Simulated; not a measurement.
```
CELL_PARAMETERS angstrom
      3.89517     0.00000     0.00000
      0.00000     3.89517     0.00000
      0.00000     0.00000    34.32551
ATOMIC_POSITIONS crystal
  Al 0.00000 0.00000 0.00111
  P  0.50000 0.00000 0.04127
  Al 0.50000 0.50000 0.08142
  P  0.00000 0.50000 0.12151
  Al 0.00000 0.00000 0.16162
  P  0.50000 0.00000 0.20172
  Al 0.50000 0.50000 0.24183
  P  0.00000 0.50000 0.28193
  Al 0.00000 0.00000 0.32204
  P  0.50000 0.00000 0.36214
  Al 0.50000 0.50000 0.40223
  P  0.00000 0.50000 0.44217
  Ga 0.00000 0.00000 0.48245
  As 0.50000 0.00000 0.52568
  Ga 0.50000 0.50000 0.56885
  As 0.00000 0.50000 0.61208
  Ga 0.00000 0.00000 0.65534
  As 0.50000 0.00000 0.69858
  Ga 0.50000 0.50000 0.74184
  As 0.00000 0.50000 0.78509
  Ga 0.00000 0.00000 0.82834
  As 0.50000 0.00000 0.87157
  Ga 0.50000 0.50000 0.91479
  As 0.00000 0.50000 0.95805
```

Methods: PBE (plane waves to 420 eV, PAW); HSE06 (plane waves to 420 eV, PAW); HSE06 with spin-orbit coupling (plane waves to 420 eV, PAW). Geometries and values that name no level are of the first. Values not marked SOC have no spin–orbit coupling; PBE gaps are too small against experiment. Its k-point mesh 8×8×1, Fermi–Dirac width 0.01 eV. HSE06 ran on meshes of its own (4×4×1, 5×5×4, 4×4×3); its edges and gaps are taken over the mesh and over extra points off it, mostly where PBE has its edges.

Task: This cell holds two materials in layers. Name them, and give its gap and band alignment.

Result: A (001) superlattice of 6 double layers of AlP and 6 of GaAs (both in the zinc blende type), in-plane lattice that of AlP; the cell holds Al6P6Ga6As6; its two interfaces are unlike, and offsets are their mean. Offsets are the edge of GaAs less that of AlP.
```
Item                                                                                     Result
------------------------------------------------------------------------  ---------------------
strain of bulk GaAs held on this lattice, in plane and along the normal   -4.13 %, then +3.32 %
PBE gap of the superlattice over the mesh and listed points off it                      0.85 eV
HSE06 gap of the superlattice over the mesh and listed points off it                    1.45 eV
HSE06+SOC gap of the superlattice over the mesh and listed points off it                1.34 eV
valence offset, GaAs less AlP (PBE)                                                    +1.05 eV
conduction offset, GaAs less AlP (PBE)                                                 -0.25 eV
valence offset, GaAs less AlP (HSE06 edges on the PBE line-up)                         +1.13 eV
conduction offset, GaAs less AlP (HSE06 edges on the PBE line-up)                      +0.04 eV
valence offset with the HSE06 line-up                                                  +1.18 eV
conduction offset with the HSE06 line-up                                               +0.09 eV
valence offset (HSE06+SOC)                                                             +1.28 eV
conduction offset (HSE06+SOC)                                                          +0.11 eV
```
